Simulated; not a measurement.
Cost and result by functional for the adsorption energy of H on the 1x1 (0001) surface of Ti3Al (cut with top plane Al + 3 Ti), one in a 1x1 cell, started at the site 'bridge Ti-Ti (span 3.0 Å)', in the program (plane waves, PAW). Single points on the PBE structure, on one kind of machine; costs are rough ratios of the slab run's core time (references not counted) to the cheapest single point. r2SCAN's cost holds its higher cutoff (500 against 420 eV). Differences are taken against r2SCAN for comparison alone: no measured value is at hand, so the table doesn't rank accuracy.

Host crystal: Ti3Al, a metal or without a clear band gap (PBE).

Set-up: 17 atoms, 7.1 Å thick at the start under the adsorbate (thin: gaps and levels are the slab's own); mesh 6x6x1; 0.1 eV smearing; dipole correction on; 8 atoms held, the rest relaxed; symmetry of the start imposed; no spin, no spin-orbit, no U, no dispersion correction. At the end it is bonded to 3 Ti. In PBE it is, or lies within 0.03 eV of, the lowest of the starts that converged. These notes are the PBE run's. Adsorption energies are against ½ H2(g). A negative adsorption energy means that the adsorbate is more stable on the surface than in its reference.

```json
[
 {"functional": "RPBE", "relative cost": "1", "adsorption energy (eV)": "-1.08", "less r2SCAN (eV)": "0.27"},
 {"functional": "r2SCAN", "relative cost": "2", "adsorption energy (eV)": "-1.35", "less r2SCAN (eV)": "0.00"},
 {"functional": "PBE (the relaxed run's value)", "relative cost": "–", "adsorption energy (eV)": "-1.20", "less r2SCAN (eV)": "0.15"}
]
```

The values span 0.27 eV, while the single points' costs differ by a factor of roughly 2. Differences are of unrounded values.

The program is a code for electronic structure.
